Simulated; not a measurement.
**(Ga,Al)2O3 alloys, beta-gallia start, 20-atom cells**

Cells and atoms relaxed. Order is of the mixed sites (0 random, negative unlike neighbours favoured); it doesn't tell how Al is shared between the tetrahedral and octahedral sites, which also sets the enthalpy, as Al prefers octahedral sites. Cell 6 is the ordered arrangement with all Al on tetrahedral and all Ga on octahedral sites, the unfavoured way round. Enthalpies are against end members in the beta-gallia type. Al2O3 need not be stable in the beta-gallia type, so that mixing against the stable forms can cost more.

Level of theory: PBE (plane waves to 420 eV, PAW). Scalar-relativistic, without spin–orbit coupling; PBE gaps are too small against experiment.

```tsv
site fractions	space group	order in the first shell	volume (Å³/atom)	mixing enthalpy (meV a site of the first mixed sublattice)	PBE gap (eV)
(1) Ga 0.125, Al 0.875	Pm	0.00	9.84	19	3.95
(2) Ga 0.250, Al 0.750	P2_1/m	+0.17	10.02	30	3.61
(3) Ga 0.375, Al 0.625	Pm	0.00	10.11	7	3.25
(4) Ga 0.500, Al 0.500	Pm	0.00	10.25	5	2.91
(5) Ga 0.500, Al 0.500	P2/m	+0.50	10.30	25	2.73
(6) Ga 0.500, Al 0.500	C2/m	-0.25	10.40	47	3.16
(7) Ga 0.500, Al 0.500	Pm	+0.12	10.35	40	2.98
(8) Ga 0.625, Al 0.375	Pm	0.00	10.48	24	2.75
(9) Ga 0.625, Al 0.375	Pm	+0.40	10.49	28	2.61
(10) Ga 0.625, Al 0.375	Pm	-0.13	10.44	13	2.68
(11) Ga 0.625, Al 0.375	Pm	-0.13	10.39	-8	2.69
(12) Ga 0.750, Al 0.250	Pm	+0.17	10.63	17	2.44
(13) Ga 0.750, Al 0.250	P2_1/m	+0.17	10.58	-3	2.43
(14) Ga 0.875, Al 0.125	Pm	0.00	10.77	2	2.21
```
